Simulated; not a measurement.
# Cs2AgBiBr6: element substitutions

Start from Cs₂AgBiBr₆ (space group Fm-3m, No. 225).

Space group Fm-3m (No. 225); a = b = c = 11.1873 Å, α = β = γ = 90.00°

```json
[
 {"atom": "Cs", "site": "8c", "symmetry": "-43m", "x": "0.2500", "y": "0.2500", "z": "0.2500"},
 {"atom": "Ag", "site": "4b", "symmetry": "m-3m", "x": "0.5000", "y": "0.5000", "z": "0.5000"},
 {"atom": "Bi", "site": "4a", "symmetry": "m-3m", "x": "0.0000", "y": "0.0000", "z": "0.0000"},
 {"atom": "Br", "site": "24e", "symmetry": "4m.m", "x": "0.0000", "y": "0.0000", "z": "0.2539"}
]
```
(The calculation used a cell of 10 atoms; values per cell refer to that cell.)

Each row replaces one element on all its sites; cell and atoms are relaxed.

Level of theory: PBEsol (PAW; 420 eV plane waves; scalar-relativistic without spin-orbit coupling).

```csv
variant,volume per atom,band gap
base,35.00 Å³,1.10 eV
Ag → Ni,(withheld),zero
Bi → Tl,(withheld),zero
Cs → K,(withheld),(withheld)
```

Question: Complete the table.

Answer: 
- Ag → Ni, volume per atom: 31.63 Å³
- Bi → Tl, volume per atom: 33.37 Å³
- Cs → K, volume per atom: 34.38 Å³
- Cs → K, band gap: 1.07 eV

With Bi and Tl present, leaving out spin-orbit coupling can change the band edges. Stability against distortions was not tested. As relaxed here, Cs2NiBiBr6 is a hypothetical phase, not in the database extracts checked. For Cs2TlAgBr6 and K2AgBiBr6 in this form, whether it has been made was not checked. No Hubbard U is applied and the magnetic state is the run's own (Cs2NiBiBr6 ferromagnetic); small cells can't hold the antiferromagnetic order that many such compounds have, so gaps and moments can be off. Spin-polarised in the final run: Cs2NiBiBr6; the other runs are not. A zero or small gap of Cs2TlAgBr6 can be the functional's error rather than a property of the material.
